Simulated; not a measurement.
The structure below was relaxed with r2SCAN (plane waves to 500 eV, PAW, no SOC).

```
CELL_PARAMETERS angstrom
      4.22118     0.00000     0.00000
     -2.11059     3.65565     0.00000
      0.00000     0.00000     4.86636
ATOMIC_POSITIONS crystal
  Ti 0.66667 0.33333 0.25000
  Ti 0.33333 0.66667 0.75000
  P  0.66667 0.33333 0.75000
  P  0.33333 0.66667 0.25000
```

Problem. Find the space group and the Wyckoff positions.

Solution. Space group P6₃/mmc (No. 194); a = b = 4.221 Å, c = 4.866 Å, α = β = 90.00°, γ = 120.00°

```
atom  site  symmetry       x       y       z
----  ----  --------  ------  ------  ------
Ti      2d      -6m2  0.6667  0.3333  0.2500
P       2c      -6m2  0.3333  0.6667  0.2500
```

No symmetry-breaking start was tried, so stability is untested. This is a hypothetical TiP cell, made by putting P in place of Sb in a TiSb cell, not TiP's known structure. Run without spin polarisation.

The program is an electronic-structure code.
